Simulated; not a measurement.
**FeS2: pressure series**

The reference is FeS$_{2}$ (space group Pnnm, No. 58; a = 4.431 Å, b = 5.401 Å, c = 3.379 Å; non-magnetic).

Cell and atoms are relaxed at each pressure.

Level of theory: r2SCAN, no SOC.

Candidates:
(a) pressure −2 GPa
(b) pressure 7.5 GPa
(c) pressure 10 GPa
(d) pressure 5 GPa
(e) pressure 1.5 GPa

Before the change:

| Quantity | Result |
|---|---|
| Smallest direct gap | 1.66 eV |

Order them by smallest direct gap, highest first.

(c) pressure 10 GPa (1.75 eV), (b) pressure 7.5 GPa (1.73 eV), (d) pressure 5 GPa (1.70 eV), (e) pressure 1.5 GPa (1.67 eV), (a) pressure −2 GPa (1.64 eV)

Load acts through the strain it causes; cell and atoms are relaxed under it. Whether these cells are dynamically stable was not tested. Competing high-pressure phases were not computed. Starting moments died away, wholly or in part, for the base; another magnetic solution may exist. The final runs are not spin-polarised.
